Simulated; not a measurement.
**H2O on the 1x1 (0001) surface of hcp Co, ferromagnetic, one in a 2x2 cell, started at the site 'hollow Co-Co-Co over Co at depth 2.0 Å'**

Level of theory: PBE (plane waves to 420 eV, PAW).

Set-up: 19 atoms, 6.0 Å thick at the start under the adsorbate (thin: gaps and levels are the slab's own); mesh 7x7x1; 0.1 eV smearing; dipole correction on; 8 atoms held, the rest relaxed; no symmetry held; spin-polarised, no spin-orbit, no U, no dispersion correction. At the end it is bonded to Co. In PBE it is, or lies within 0.03 eV of, the lowest of the starts that converged.

The adsorption energy against H2O(g) comes out as -0.22 eV, the work function of the top face is 4.01 eV and the change of the work function is -0.96 eV. The change of the step from the bottom to the top vacuum level, against the clean slab is -0.96 eV and the energy released by relaxation comes out as 0.58 eV. The height of the binding atom over the mean of the host atoms within 0.3 Å of the top one is 2.431 Å and the magnetic moment of the cell is 26.75 μB. The nearest host atoms of the binding atom is Co at 2.35 Å, Co at 3.41 Å, Co at 3.46 Å and the largest move of a host atom is 0.09 Å. The note is in the relaxation the adsorbate left its starting site by 1.3 Å and the cost comes out as very roughly 90 core-minutes.

A negative adsorption energy means that the adsorbate is more stable on the surface than in its reference.
